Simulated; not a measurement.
System: Ca(OH)₂ (P-3m1, No. 164). Method: r²SCAN (PAW).

Numerical settings: plane-wave cutoff 560 eV, 12×12×8 k mesh (along the axes of the cell as run), Fermi–Dirac smearing 0.01 eV, scalar-relativistic PAW data made under PBE.

The cell is scaled about its equilibrium volume:

Shape and atoms are relaxed at each volume.

```json
[
 {"V (Å³/atom)": "10.331", "P (GPa)": "1.61", "direct gap at Γ (eV)": "5.074", "c (Å)": "4.718", "a (Å)": "3.555"},
 {"V (Å³/atom)": "10.546", "P (GPa)": "0.73", "direct gap at Γ (eV)": "4.988", "c (Å)": "4.777", "a (Å)": "3.570"},
 {"V (Å³/atom)": "10.762", "P (GPa)": "0.01", "direct gap at Γ (eV)": "4.905", "c (Å)": "4.838", "a (Å)": "3.584"},
 {"V (Å³/atom)": "10.977", "P (GPa)": "-0.61", "direct gap at Γ (eV)": "4.825", "c (Å)": "4.901", "a (Å)": "3.596"},
 {"V (Å³/atom)": "11.192", "P (GPa)": "-1.09", "direct gap at Γ (eV)": "4.749", "c (Å)": "4.967", "a (Å)": "3.607"}
]
```

A straight line through the gaps at Γ against ln V gives a volume deformation potential dE_g(Γ)/d ln V of -4.1 eV: the gap at Γ widens under compression.

Note: the relaxation could not lower the start's symmetry, so the cell can be a saddle point above a distorted one.

The program is an electronic-structure code.
